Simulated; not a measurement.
Terminations of the (110) surface of bcc Nb, measured from the surface 'clean 1x1'. Atoms come from or go to: Au: fcc Au, Bi: rhombohedral Bi, Ga: alpha gallium, Hf: hcp Hf, In: tetragonal indium, Ir: fcc Ir, Li: bcc Li, Mn: fcc-type Mn, layered antiferromagnet, Nb: bcc Nb, Si: silicon, Ti: hcp Ti, Zn: hcp Zn. ΔE is the energy of forming the row's surface from that one (negative: more stable at these reservoirs); the vacuum level's shift is aligned on the shared bottom. No zero-point or thermal terms. These are constructed structures in small cells; real faces may alloy, dewet or reconstruct in larger ones, and not all known structures of the face are among them. Slabs of about 12 Å with all that they carry, Fermi-Dirac smearing of 0.1 eV. Bottom of the slabs: a bare face, its two planes held. Relaxed from the named starts with such symmetry as they have, on meshes of like density; energies extrapolated to zero smearing; no spin-orbit coupling, no U. Spin-polarised runs, if any, are marked in brackets, and their order is one that fits the cell; the others ran without spin. A dash marks a value that is undefined for that row (no clear gap, or no work function of a gapped slab) or was not read reliably on its mesh.

These are PBE (plane waves to 420 eV, PAW) values and carry that method's errors.

```csv
surface,atoms added per 1x1,ΔE per 1x1 (eV),shift of the vacuum level (eV),work function (eV)
a pseudomorphic layer of Au in the host's stacking,+1 Au,___,-0.05,4.44
a pseudomorphic layer of Ga in the host's stacking,+1 Ga,___,0.01,4.50
a pseudomorphic layer of Hf in the host's stacking,+1 Hf,___,-0.06,4.44
"a layer of Mn in place of the second plane [spin, 0.6 μB a cell]","+1 Mn, -1 Nb",0.26,-0.05,4.45
a pseudomorphic layer of Ti in the host's stacking,+1 Ti,-0.07,-0.31,4.19
"a cell of two sites (a+b, b-a) surface alloy, In on one Nb site of the top plane","+0.5 In, -0.5 Nb",-0.35,-0.14,4.34
a pseudomorphic layer of Ir in the host's stacking,+1 Ir,-0.32,0.23,4.72
a layer of Zn in place of the second plane,"-1 Nb, +1 Zn",0.41,0.38,4.88
"p(2x2) layer of Bi, one a cell, on the site that continues the host's stacking",+0.25 Bi,-0.34,0.07,4.57
a layer of Si in place of the second plane,"-1 Nb, +1 Si",-0.51,0.22,4.72
a pseudomorphic layer of Si in the host's stacking,+1 Si,-0.51,0.75,5.24
"a cell of two sites (a+b, b-a) layer of Li, one a cell, on the site that continues the host's stacking",+0.5 Li,-0.22,-2.23,2.26
```

Complete the blanks.


- a pseudomorphic layer of Au in the host's stacking, ΔE per 1x1 (eV): -0.77
- a pseudomorphic layer of Ga in the host's stacking, ΔE per 1x1 (eV): -0.80
- a pseudomorphic layer of Hf in the host's stacking, ΔE per 1x1 (eV): 0.09
